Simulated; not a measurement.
The program is run on VBrO (Pmmn, 6 atoms in the cell), and the run fails. The aim is a self-consistent single point with DFT, PBEsol+U, plane waves, PAW files made with PBE.

Cell that was meant: a = 3.5132 Å, b = 3.8705 Å, c = 8.9212 Å, α = 90.00°, β = 90.00°, γ = 90.00°.

Part of the input:

Input:
```yaml
  spin_polarized: true
scf:
  occupations: { method: gaussian, width: 0.05 }
  max_iter: 4
output:
  forces: true
  eigenvalues: true
```

Log, with long lists cut:

```
SCF iter   1: F=—  HF=-12364.783197 eV  |F-HF|=—  |Δ(HF+E_count)|=         —  Δρ=6.90e-2 (↑6.90e-2 ↓2.79e-2)  dr2=1.79e1  dr2_m=8.06e-1  M=4.000 μB ∫|m|=6.229 μB  β_m=1.00  ethr=3.10e-3  ⟨swp⟩=6.6  Hψ=8589  notcnv=0
all-band conjugate gradients solve this SCF's bands
preconditioner: auto → Kerker (q_TF=auto, 2.369 Å⁻¹)
   [... lines left out ...]
SCF iter   3: F=—  HF=-12364.380182 eV  |F-HF|=—  |Δ(HF+E_count)|=   3.11e-1  Δρ=1.66e-2 (↑1.66e-2 ↓1.05e-2)  dr2=1.07e0  dr2_m=9.00e-2  M=4.000 μB ∫|m|=5.482 μB  β_m=0.30  ethr=3.10e-3  ⟨swp⟩=5.3  Hψ=13314  notcnv=0
SCF iter   4: F=—  HF=-12364.532866 eV  |F-HF|=—  |Δ(HF+E_count)|=   1.53e-1  Δρ=1.17e-2 (↑1.17e-2 ↓7.59e-3)  dr2=1.62e-1  dr2_m=8.35e-2  M=4.000 μB ∫|m|=5.272 μB  β_m=0.30  ethr=2.05e-3  ⟨swp⟩=5.7  Hψ=14961  notcnv=0
Occupation matrices written to unconverged_occupation_matrices
Error: did not converge after 4 iterations: onsite_residual = 4.07e-1 (threshold 1.00e-7), under the density mixer `msr1`, which `scf.mixing.algorithm: auto` chose by the deck's other keys (type `scf.mixing.algorithm: msr1` to keep it); raise `scf.max_iter`, which need not help a stalled SCF, or adjust the mixing (`scf.mixing`) or, under a smearing, its width (`scf.occupations.width`, in either direction: another width is another result); this SCF holds its density and magnetisation to the symmetry operations that it keeps, and cannot end on a state that breaks one of them: if the state sought breaks one, re-run with `crystal.symmetry.detect: false`, without [...]
```

Task: What is wrong, and how is it fixed?

Result: The fault is an iteration limit that is too low. The loop is cut before its threshold is met, so whatever is printed at the end is not self-consistent. To fix it, raise the limit, or leave it to the default. The run ended unconverged after 4 iterations.

The sound input it was made from differs as follows (other fixes are possible):
```diff
-  max_iter: 4
```

With that input, the run converged in 28 iterations: free energy E − TS (on the zero of these files) -12365.6511 eV; top of the valence band (on the code's own zero) 4.81 eV; gap on the k-point mesh 1.46 eV; pressure -6.40 GPa; largest force (vector length) 0.581 eV/Å (DFT, PBEsol+U, plane waves, PAW files made with PBE).

On the sound input: the starting cell comes from a database of computed structures (which also holds hypothetical and non-ambient phases and stackings), without a prior relaxation at this level. Its lattice was rescaled by a random factor within 2.5 % of one. The magnetic order is ferromagnetic (4 μB per cell), as reached from parallel starting moments on V, with U = 3.25 eV on the V d shell; other orders, such as antiferromagnetic ones, were not searched systematically and may lie lower. With U or open f shells several self-consistent states can exist. With a pressure of about -6 GPa the cell is away from its equilibrium volume at this level. The program's pressure includes its estimate of the finite-basis (Pulay) stress.

These are the values that this program gave, and no reference: magnets with a U can end in a higher state.
